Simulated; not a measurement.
The reference is HgSe in the zinc blende structure (space group F-43m, No. 216).

```yaml
crystal:
  lattice:
    - [0.00000, 3.09174, 3.09174]
    - [3.09174, 0.00000, 3.09174]
    - [3.09174, 3.09174, 0.00000]
  atoms:
    - { symbol: Se, position: [0.25000, 0.25000, 0.25000] }
    - { symbol: Hg, position: [0.00000, 0.00000, 0.00000] }
```

Cartesian axes are those of the cell as printed.

The values are results of Kohn–Sham DFT with the r2SCAN functional, run with PAW and 500 eV plane waves, no spin-orbit coupling, not measurements.

It is then changed as follows: tensor shear ε_xz = −0.91 % (engineering shear γ = -0.0182); the atoms relax in the strained cell.

Problem. What does the calculation give for the valley order, energy relative to the base and largest internal atomic displacement after the change?

Solution. The valley order (the lowest conduction-band minima on the path, energy above the VBM, named in the base's zone) amounts to Γ 0.02 eV; L along [1-11] 1.32 eV; L along [11-1] 1.47 eV; the energy increases by 0.6 meV/atom; the largest internal atomic displacement is 0.014 Å.

Spin-orbit coupling, missing from the scalar runs, can matter with Hg. Whether these cells are dynamically stable was not tested. The final runs are not spin-polarised.
